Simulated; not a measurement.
Consider this model of liquid or glassy (it is in mid-quench) Hf$_{18}$O$_{30}$N$_{4}$. The frame is taken from the quench, at a set temperature of 2392 K (mean kinetic temperature of the ramp that ends there 2588 K), run with the CHGNet potential and a short-range wall. O and N atoms were pushed apart under 1.9 Å during the dynamics, to hinder bonds among them. The volume is set by the preparation, not predicted. It is a model cell: composition and starting density were chosen by hand, and all elements were melted together. The stretch lasted under a few ps.

```
CELL_PARAMETERS angstrom
      8.78200     0.00000     0.00000
      0.00000     8.78200     0.00000
      0.00000     0.00000     8.78200
ATOMIC_POSITIONS crystal
  Hf 0.26408 0.39702 0.24596
  Hf 0.98069 0.45587 0.53162
  Hf 0.64567 0.40976 0.28264
  Hf 0.45135 0.95341 0.75253
  Hf 0.79951 0.19447 0.69718
  Hf 0.50069 0.32073 0.94703
  Hf 0.32602 0.98108 0.12823
  Hf 0.48171 0.15170 0.43374
  Hf 0.63493 0.59998 0.67710
  Hf 0.65082 0.74246 0.06041
  Hf 0.29175 0.71022 0.40586
  Hf 0.01512 0.78866 0.68634
  Hf 0.75175 0.84900 0.35708
  Hf 0.06925 0.07352 0.48740
  Hf 0.16767 0.20211 0.84062
  Hf 0.94363 0.09603 0.16314
  Hf 0.95045 0.48052 0.01697
  Hf 0.29612 0.62281 0.94083
  O  0.15486 0.83413 0.51975
  O  0.05519 0.46912 0.23763
  O  0.37475 0.11845 0.95677
  O  0.51067 0.86319 0.19573
  O  0.33988 0.82754 0.89810
  O  0.79740 0.32339 0.14046
  O  0.26700 0.69442 0.16002
  O  0.35076 0.14498 0.60066
  O  0.70329 0.06635 0.44394
  O  0.44851 0.51863 0.34648
  O  0.27503 0.99688 0.34042
  O  0.83232 0.64087 0.00968
  O  0.60331 0.14165 0.81136
  O  0.55312 0.50999 0.04763
  O  0.68792 0.62633 0.26369
  O  0.15347 0.01225 0.72072
  O  0.61081 0.34390 0.53457
  O  0.94826 0.94185 0.35815
  O  0.10907 0.96761 0.05673
  O  0.06053 0.27500 0.63700
  O  0.17704 0.54675 0.49405
  O  0.79423 0.93095 0.10722
  O  0.89453 0.95912 0.65623
  O  0.48998 0.74914 0.53845
  O  0.86011 0.66064 0.53136
  O  0.88159 0.27924 0.44113
  O  0.94322 0.22235 0.92867
  O  0.10049 0.67055 0.86058
  O  0.17582 0.23292 0.33127
  O  0.45266 0.50417 0.79794
  N  0.23279 0.40083 0.98859
  N  0.81786 0.44862 0.76086
  N  0.47532 0.24346 0.19352
  N  0.63927 0.82455 0.78685
```

Calculation: PBE, scalar-relativistic without spin-orbit coupling (plane waves to 420 eV, PAW). Sampling: one k-point at (1/4, 1/4, 1/4); Fermi-Dirac width 0.1 eV; no spin polarisation.

### Question
What static pressure (without the ions' kinetic part) does the frame have on this sampling and cutoff?

### Answer
2.62 GPa

### Question
Give the forces on the atoms.

### Answer

| atom | Fx | Fy | Fz |
|---|---|---|---|
| Hf1 | 3.18 | 3.75 | -2.92 |
| Hf2 | -1.91 | 0.19 | -0.87 |
| Hf3 | -1.30 | -0.41 | 1.00 |
| Hf4 | 1.33 | 0.07 | -0.02 |
| Hf5 | -1.44 | 2.22 | -0.10 |
| Hf6 | -0.14 | -0.68 | 0.43 |
| Hf7 | 0.19 | -1.75 | -0.44 |
| Hf8 | 1.43 | 0.57 | -2.21 |
| Hf9 | -0.37 | 0.41 | 0.75 |
| Hf10 | -2.44 | 0.01 | -3.53 |
| Hf11 | 4.99 | 0.27 | -3.17 |
| Hf12 | 0.36 | -0.76 | 0.81 |
| Hf13 | -2.42 | -0.62 | 1.53 |
| Hf14 | 5.26 | 1.25 | 2.68 |
| Hf15 | -1.47 | -0.10 | 0.47 |
| Hf16 | -1.03 | -0.14 | -3.46 |
| Hf17 | 3.26 | -5.97 | 0.11 |
| Hf18 | 1.21 | -2.44 | 1.64 |
| O19 | -1.83 | 0.68 | 1.36 |
| O20 | -3.02 | 1.50 | -1.23 |
| O21 | -1.37 | 0.27 | -2.97 |
| O22 | 1.48 | 0.53 | 1.24 |
| O23 | 1.49 | 3.43 | -0.05 |
| O24 | 1.35 | -0.68 | -0.99 |
| O25 | -0.13 | 0.09 | 1.16 |
| O26 | 0.24 | -0.21 | 1.97 |
| O27 | -2.71 | -1.94 | 0.07 |
| O28 | -2.81 | -0.48 | 0.31 |
| O29 | 0.69 | -1.04 | 1.81 |
| O30 | -0.23 | 3.32 | -0.42 |
| O31 | 1.50 | 0.92 | -0.89 |
| O32 | 0.38 | 1.77 | 1.30 |
| O33 | 2.62 | 3.79 | 1.31 |
| O34 | -0.16 | -1.35 | 1.08 |
| O35 | -0.27 | -0.69 | -1.28 |
| O36 | 0.80 | 0.62 | -2.39 |
| O37 | -1.42 | 2.74 | 0.92 |
| O38 | 1.31 | -1.66 | 2.43 |
| O39 | 0.71 | -0.77 | 0.83 |
| O40 | 0.01 | 0.56 | 2.19 |
| O41 | -1.94 | 4.01 | -0.63 |
| O42 | -0.54 | 0.95 | -0.28 |
| O43 | -0.75 | 1.69 | -0.05 |
| O44 | -0.22 | -1.55 | -0.68 |
| O45 | 1.73 | -1.41 | -0.62 |
| O46 | -2.33 | -0.82 | -0.70 |
| O47 | -3.12 | -3.91 | 2.32 |
| O48 | 0.45 | 0.16 | -1.71 |
| N49 | -0.38 | -2.70 | 0.12 |
| N50 | 0.01 | -0.83 | -1.21 |
| N51 | -0.04 | -0.18 | 1.60 |
| N52 | -0.21 | -2.68 | 1.36 |
(forces in eV/Å)
